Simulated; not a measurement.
AlP under load (space group I-4m2), r2SCAN with spin-orbit coupling, rigid bands. Condition of this run: biaxial stress xx = yy = -2 GPa (compression positive) (the target of the relaxation). Band gap 1.75 eV, N_c = 6.04e18 cm⁻³ and N_v = 1.33e19 cm⁻³ at 300 K, conductivity masses along z (a = (0.00, 2.78, 2.70) Å; b = (2.78, 0.00, 2.70) Å; c = (2.78, 2.78, 0.00) Å) of 0.784 mₑ (electrons) and 0.519 mₑ (holes). Take k_BT = 0.02585 eV.

**Question.** What thermal injection velocity √(2k_BT/πm) limits a ballistic channel along the direction named?

**Answer.** 6.08e6 cm/s for electrons and 7.47e6 cm/s for holes, a ratio of √(m_h/m_e) = 0.814, for dilute carriers.

**Question.** A film of it is 5 nm thick, with its normal along the direction named. Estimate the confinement energies in an infinite well.

**Answer.** ħ²π²/(2m t²) = 0.376 eV·nm²/(m/mₑ × t²) gives 19.2 meV for electrons and 29.0 meV for holes, so the gap would widen to about 1.80 eV. Finite barriers and nonparabolic bands lower this, and with several valleys or bands the heaviest mass along the normal sets the lowest level, not this average.

**Question.** Find the intrinsic carrier density and the intrinsic Fermi level.

**Answer.** n_i = √(N_c N_v) exp(−E_g/2k_BT) = 8.96e18 × exp(−33.85) = 1.8e4 cm⁻³. The level lies (k_BT/2) ln(N_v/N_c) = 10 meV from mid-gap (positive towards the conduction band). Each 0.1 eV added to the gap lowers n_i by a factor of 6.9.

Rigid bands with the computed gap; masses take one relaxation time for all states.
